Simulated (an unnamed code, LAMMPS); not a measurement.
# Si lens of 9 atoms, radius 0.50 nm, coherent in Ge, 5x5x5 cubic cells at the host's lattice parameter

Cell 28.80 × 28.80 × 28.80 Å, Si9Ge991, 1000 atoms. Prepared with Tersoff's 1989 multicomponent potential (SiCGe.tersoff) (LAMMPS): minimisation in this fixed cell, which is too wide for that potential (pressure -3.7 GPa, so under tension). 

That structure was relaxed on with PBE, support functions at accuracy medium on the grid of 370 eV in the unnamed code. Basis: localised support functions (accuracy medium) on a full density matrix. k-points: zone centre alone; occupations: Fermi-Dirac, 0.010 eV; spin polarisation not allowed. Spin-orbit coupling is left out.

Task: What does DFT change in the classical structure?

Result: The energy falls by 0.5 meV an atom over 2 steps; atoms move by 0.007 Å root mean square, 0.04 Å at most. Forces of about 0.02 eV/Å remain on some atoms, so this isn't a full relaxation. The moves also break the mirror symmetry of the classical structure, which exact forces would keep, so the small rise in the spread of angles may be numerical scatter rather than an effect of DFT.
```json
[
 {"quantity": "4-fold atoms (%)", "classical minimum": "100.0", "after DFT steps": "100.0"},
 {"quantity": "spread of bond angles (°)", "classical minimum": "0.2", "after DFT steps": "0.3"}
]
```
